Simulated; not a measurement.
A computed series for AlP: response to strain

The parent structure is AlP in the zinc blende structure (space group F-43m, No. 216; a = 5.4786 Å). Axes: x, y, z lie along the cube axes.

Strains are applied to the cell and any free atomic positions relax; under biaxial strain the out-of-plane vector relaxes too.

Levels (PAW): r2SCAN (500 eV, no SOC); HSE06 (420 eV, spin-orbit coupling left out).

Band gaps by level, all at the geometries relaxed with r2SCAN:

| case | r2SCAN | HSE06 |
|---|---|---|
| base | 1.93 eV | 2.28 eV |
| biaxial strain +1.86 %, plane normal [001], relaxed out of plane | 1.72 eV | 2.08 eV |
| biaxial strain +0.78 %, plane normal [111], relaxed out of plane | 1.88 eV | 2.24 eV |
| uniaxial strain ε_yy = +2.12 % | 1.89 eV | 2.25 eV |
| uniaxial strain ε_zz = +0.81 % | 1.91 eV | 2.27 eV |
| tensor shear ε_xz = −1.01 % | 1.81 eV | 2.17 eV |

Single points use the geometry relaxed with r2SCAN. HSE06 was sampled on its mesh, a few special points and the semilocal edge points, so its gap is an upper bound. Whether these cells are dynamically stable was not tested.
